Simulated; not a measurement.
The parent structure is MoTe2 in the 2H-MoS2 type structure (space group P6_3/mmc, No. 194; a = 3.434 Å, c = 13.330 Å; layered, stacked along the Cartesian z axis).

The change: a hydrostatic pressure of 3 GPa.

Levels (PAW): PBEsol-D3(BJ) (420 eV, no spin-orbit coupling); r2SCAN (500 eV, no SOC); HSE06 (420 eV, no spin-orbit coupling).

At the geometry relaxed with PBEsol-D3(BJ), these levels gave the following band gaps, in shuffled order: (a) 0.53 eV, (b) 0.29 eV, (c) 0.10 eV.

Q: Match each gap to its level.

A: (a) HSE06; (b) r2SCAN; (c) PBEsol-D3(BJ).

Single points use the geometry relaxed with PBEsol-D3(BJ). HSE06 was sampled on its mesh, a few special points and the semilocal edge points, so its gap is an upper bound. With Te present, leaving out spin-orbit coupling can change the band edges. Load acts through the strain it causes; cell and atoms are relaxed under it. Stability against distortions was not tested. The program warned that a D3 coordination switch lies within reach, so dispersion energies are less smooth here. The zero or small gap of MoTe2 under pressure 3 GPa can change with the level of theory.
